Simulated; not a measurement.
# Pt: response to strain

Consider Pt in the fcc (Cu type) structure (space group Fm-3m, No. 225; a = 3.9418 Å; relaxed with 0.1 eV smearing). Axes: x, y, z lie along the cube axes.

Strains are applied to the cell, with its other strains held at zero, and any free atomic positions relax.

Computed with r2SCAN (PAW; 500 eV plane waves; spin-orbit coupling left out).

Candidates:
(a) uniaxial strain ε_zz = −2.50 %
(b) uniaxial strain ε_zz = −1.50 %
(c) uniaxial strain ε_zz = −1.00 %
(d) uniaxial strain ε_zz = −0.50 %
(e) uniaxial strain ε_zz = −3.00 %

Notes on the quantities. energy relative to the base: free energy F.

Problem. Estimate the energy of each relative to the base (the unstrained cell), in meV/atom, and list them from the lowest.

Solution. (d) uniaxial strain ε_zz = −0.50 % (+0.4 meV/atom), (c) uniaxial strain ε_zz = −1.00 % (+1.6 meV/atom), (b) uniaxial strain ε_zz = −1.50 % (+3.7 meV/atom), (a) uniaxial strain ε_zz = −2.50 % (+10 meV/atom), (e) uniaxial strain ε_zz = −3.00 % (+15 meV/atom)

Stability against distortions was not tested. All final runs are without spin polarisation.
